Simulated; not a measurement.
By PBEsol, the system below comes out a metal.

Input:

```xyz
2
Lattice="2.9990 0.0000 0.0000 0.0000 2.9990 0.0000 1.4995 -1.4995 2.1206" Properties=species:S:1:pos:R:3 pbc="T T T"
Ti     0.0000     0.0000     0.0000
N      1.4995     1.4995     0.0000
```

Space group of this cell: Fm-3m, rock salt. The cell is taken as given; by PBEsol its mean pressure is -7.5 GPa.

G/A is the ballistic (Sharvin) conductance per area of the perfect crystal, without scattering. The current runs along the normal of the first two printed vectors, the (001) plane. All runs by the program, plane waves and PAW, without spin-orbit coupling; the base is PBEsol.

```json
[
 {"run": "base", "mean pressure (GPa)": "-7.5", "G/A, both spins (10¹⁵ S/m²)": "1.12"},
 {"run": "all lengths scaled by 0.98", "mean pressure (GPa)": "11.0", "G/A, both spins (10¹⁵ S/m²)": "?"},
 {"run": "all lengths scaled by 1.02", "mean pressure (GPa)": "-21.5", "G/A, both spins (10¹⁵ S/m²)": "?"},
 {"run": "lengths across the current scaled by 0.98, ions clamped", "mean pressure (GPa)": "4.6", "G/A, both spins (10¹⁵ S/m²)": "1.14"},
 {"run": "lengths across the current scaled by 1.02, ions clamped", "mean pressure (GPa)": "-17.0", "G/A, both spins (10¹⁵ S/m²)": "1.09"},
 {"run": "lengths along the current scaled by 0.97, ions clamped", "mean pressure (GPa)": "1.8", "G/A, both spins (10¹⁵ S/m²)": "1.18"},
 {"run": "lengths along the current scaled by 1.03, ions clamped", "mean pressure (GPa)": "-14.4", "G/A, both spins (10¹⁵ S/m²)": "1.09"}
]
```

Problem. Some entries are withheld; supply them.

Solution. 
- all lengths scaled by 0.98, G/A, both spins (10¹⁵ S/m²): 1.16
- all lengths scaled by 1.02, G/A, both spins (10¹⁵ S/m²): 1.07
